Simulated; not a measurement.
Start of a relaxation of (CdTe)6/(HgTe)6 zinc blende (001) superlattice on CdTe +3.0%:

```
CELL_PARAMETERS angstrom
      4.82017     0.00000     0.00000
      0.00000     4.82017     0.00000
      0.00000     0.00000    39.06798
ATOMIC_POSITIONS crystal
  Cd 0.00000 0.00000 0.00000
  Te 0.50000 0.00000 0.04145
  Cd 0.50000 0.50000 0.08290
  Te 0.00000 0.50000 0.12435
  Cd 0.00000 0.00000 0.16580
  Te 0.50000 0.00000 0.20725
  Cd 0.50000 0.50000 0.24870
  Te 0.00000 0.50000 0.29014
  Cd 0.00000 0.00000 0.33159
  Te 0.50000 0.00000 0.37304
  Cd 0.50000 0.50000 0.41449
  Te 0.00000 0.50000 0.45594
  Hg 0.00000 0.00000 0.49783
  Te 0.50000 0.00000 0.53971
  Hg 0.50000 0.50000 0.58159
  Te 0.00000 0.50000 0.62348
  Hg 0.00000 0.00000 0.66536
  Te 0.50000 0.00000 0.70725
  Hg 0.50000 0.50000 0.74913
  Te 0.00000 0.50000 0.79101
  Hg 0.00000 0.00000 0.83290
  Te 0.50000 0.00000 0.87478
  Hg 0.50000 0.50000 0.91667
  Te 0.00000 0.50000 0.95855
```

All values below come from PBE (plane waves to 420 eV, PAW). Scalar-relativistic, without spin–orbit coupling. Its k-point mesh 7×7×1, Fermi–Dirac width 0.01 eV.

Held fixed: cell quantities a, b, angles; free forces relaxed under 0.02 eV/Å.

Problem. What does it relax into, and how much energy is released?

Solution. The energy falls by 0.036 eV, and the end has space group P-4m2, which the start had and the run cannot lower.

```
CELL_PARAMETERS angstrom
      4.82017     0.00000     0.00000
      0.00000     4.82017     0.00000
      0.00000     0.00000    38.34992
ATOMIC_POSITIONS crystal
  Cd 0.00000 0.00000 0.00000
  Te 0.50000 0.00000 0.04149
  Cd 0.50000 0.50000 0.08292
  Te 0.00000 0.50000 0.12438
  Cd 0.00000 0.00000 0.16581
  Te 0.50000 0.00000 0.20725
  Cd 0.50000 0.50000 0.24869
  Te 0.00000 0.50000 0.29012
  Cd 0.00000 0.00000 0.33157
  Te 0.50000 0.00000 0.37300
  Cd 0.50000 0.50000 0.41449
  Te 0.00000 0.50000 0.45584
  Hg 0.00000 0.00000 0.49785
  Te 0.50000 0.00000 0.53968
  Hg 0.50000 0.50000 0.58157
  Te 0.00000 0.50000 0.62346
  Hg 0.00000 0.00000 0.66535
  Te 0.50000 0.00000 0.70725
  Hg 0.50000 0.50000 0.74914
  Te 0.00000 0.50000 0.79103
  Hg 0.00000 0.00000 0.83292
  Te 0.50000 0.00000 0.87481
  Hg 0.50000 0.50000 0.91664
  Te 0.00000 0.50000 0.95865
```
